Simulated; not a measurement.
Layered BN (P6_3/mmc, stacked with B over B and N over ring centres, unlike ordinary h-BN with B over N), the program with PBE+D3BJ, rigid bands: Condition of this run: functional PBE, cell relaxed with it. band gap 3.62 eV, N_c = 2.16e19 cm⁻³ and N_v = 4.32e20 cm⁻³ at 300 K, conductivity masses along y (a = (2.51, 0.00, 0.00) Å; b = (-1.25, 2.17, 0.00) Å; c = (0.00, 0.00, 6.66) Å) of 0.506 mₑ (electrons) and 0.857 mₑ (holes). Take k_BT = 0.02585 eV.

Q: Find the intrinsic carrier density and the intrinsic Fermi level.

A: n_i = √(N_c N_v) exp(−E_g/2k_BT) = 9.66e19 × exp(−3.62/(2 × 0.02585)) = 3.8e-11 cm⁻³. The level lies (k_BT/2) ln(N_v/N_c) = 39 meV from mid-gap (positive towards the conduction band). Each 0.1 eV added to the gap lowers n_i by a factor of 6.9.

Q: A film of it is 8 nm thick, with its normal along the direction named. Estimate the confinement energies in an infinite well.

A: ħ²π²/(2m t²) = 0.376 eV·nm²/(m/mₑ × t²) gives 11.6 meV for electrons and 6.86 meV for holes, so the gap would widen to about 3.64 eV. Finite barriers and nonparabolic bands lower this, and with several valleys or bands the heaviest mass along the normal sets the lowest level, not this average.

Q: What thermal injection velocity √(2k_BT/πm) limits a ballistic channel along the direction named?

A: 7.56e6 cm/s for electrons and 5.81e6 cm/s for holes, a ratio of √(m_h/m_e) = 1.30, for dilute carriers.

Rigid, parabolic bands with the computed gap; masses take one relaxation time for all states. Spin-orbit coupling is left out. Geometry: cell and atoms relaxed with PBE+D3(BJ).
